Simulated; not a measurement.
**How a calculation on MgTi (Amm2, 10 atoms in the cell) responds to its settings**

```
MgTi
1.0
    4.76812     0.00000     0.00000
    0.00000     8.18373     2.49880
    0.00000    -8.18373     2.49880
Mg Ti
5 5
Direct
  0.00000   0.98103   0.76983
  0.00000   0.76983   0.98103
  0.50000   0.76464   0.76464
  0.50000   0.16430   0.37338
  0.50000   0.37338   0.16430
  0.00000   0.17112   0.58156
  0.00000   0.58156   0.17112
  0.50000   0.95355   0.53691
  0.50000   0.53691   0.95355
  0.00000   0.37049   0.37049
```

Base run A: PBEsol, default PAW files made with PBE, self-consistent single point.

Its settings: kpoints.mp_grid.grid = 6 6 6; hamiltonian.xc = pbesol; hamiltonian.pseudopotentials = {kind: paw} (the program's default PAW files); scf.occupations.method = cold; scf.occupations.width = 0.01 Ry.

The starting cell comes from a database of computed structures (which also holds hypothetical and non-ambient phases and stackings), without a prior relaxation at this level. Spin polarisation is off. The program's pressure includes its estimate of the finite-basis (Pulay) stress.

ΔF is the free energy per atom less that of run A. 

```json
[
 {"run": "A", "change": "base", "ΔF (meV/atom)": "0.00", "pressure (GPa)": "-2.54", "largest force (eV/Å)": "0.128", "iterations": "7"},
 {"run": "B", "change": "scf.mixing.preconditioner: default (the program chose Kerker) → none", "ΔF (meV/atom)": "0.00", "pressure (GPa)": "-2.54", "largest force (eV/Å)": "0.128", "iterations": "15"},
 {"run": "C", "change": "scf.mixing.preconditioner: default (the program chose Kerker) → kerker", "ΔF (meV/atom)": "0.00", "pressure (GPa)": "-2.54", "largest force (eV/Å)": "0.128", "iterations": "10"},
 {"run": "D", "change": "scf.mixing.preconditioner: default (the program chose Kerker) → kerker_dos", "ΔF (meV/atom)": "0.00", "pressure (GPa)": "-2.54", "largest force (eV/Å)": "0.128", "iterations": "10"},
 {"run": "E", "change": "scf.mixing.preconditioner: default (the program chose Kerker) → resta; scf.mixing.eps_inf: default → 10", "ΔF (meV/atom)": "0.00", "pressure (GPa)": "-2.54", "largest force (eV/Å)": "0.128", "iterations": "12"},
 {"run": "F", "change": "scf.mixing.preconditioner: default (the program chose Kerker) → ldos", "ΔF (meV/atom)": "0.00", "pressure (GPa)": "-2.54", "largest force (eV/Å)": "0.128", "iterations": "8"},
 {"run": "G", "change": "scf.mixing.preconditioner: default (the program chose Kerker) → local_kerker", "ΔF (meV/atom)": "0.00", "pressure (GPa)": "-2.54", "largest force (eV/Å)": "0.128", "iterations": "11"},
 {"run": "H", "change": "scf.mixing.preconditioner: default (the program chose Kerker) → kerker; scf.mixing.q_tf: default → 0.2", "ΔF (meV/atom)": "0.00", "pressure (GPa)": "-2.54", "largest force (eV/Å)": "0.128", "iterations": "15"},
 {"run": "I", "change": "scf.mixing.preconditioner: default (the program chose Kerker) → kerker; scf.mixing.q_tf: default → 0.5", "ΔF (meV/atom)": "0.00", "pressure (GPa)": "-2.54", "largest force (eV/Å)": "0.128", "iterations": "13"},
 {"run": "J", "change": "scf.mixing.preconditioner: default (the program chose Kerker) → kerker; scf.mixing.q_tf: default → 1.5", "ΔF (meV/atom)": "0.00", "pressure (GPa)": "-2.54", "largest force (eV/Å)": "0.128", "iterations": "11"}
]
```

Runs B, C, D, E, F, G, H, I, J gave the same state as A (within 1 meV/atom). The fewest iterations to that state were 7 (A); the most were 15.

Keys are those of the program.
